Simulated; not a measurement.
Thermal properties of fcc (Cu type) Cu at 300 K from quasi-harmonic lattice dynamics (plane waves, PAW), with PBEsol, for different meshes and pressures. The first row is the reference, at zero pressure.

```json
[
 {"run": "PBEsol", "q mesh / k mesh": "5×5×5 / 15×15×15", "V (Å³/atom)": "11.46", "α_L (10⁻⁶/K)": "15.2", "bulk modulus B_T (GPa)": "156", "γ": "2.07", "C_P (J/mol/K)": "24.4"},
 {"run": "PBEsol, coarser phonon mesh (4×4×4)", "q mesh / k mesh": "4×4×4 / 16×16×16", "V (Å³/atom)": "11.49", "α_L (10⁻⁶/K)": "14.9", "bulk modulus B_T (GPa)": "156", "γ": "2.03", "C_P (J/mol/K)": "24.4"},
 {"run": "PBEsol, pressure 5 GPa", "q mesh / k mesh": "5×5×5 / 15×15×15", "V (Å³/atom)": "11.13", "α_L (10⁻⁶/K)": "?", "bulk modulus B_T (GPa)": "?", "γ": "1.99", "C_P (J/mol/K)": "24.1"}
]
```

Task: Some entries are withheld; supply them.

Result: 
- PBEsol, pressure 5 GPa, α_L (10⁻⁶/K): 12.8
- PBEsol, pressure 5 GPa, bulk modulus B_T (GPa): 182

The crystal is held in this phase throughout; melting and phase transitions are not modelled.

The PAW data sets were generated under PBE and serve the other functionals too.

The program is an electronic-structure code.
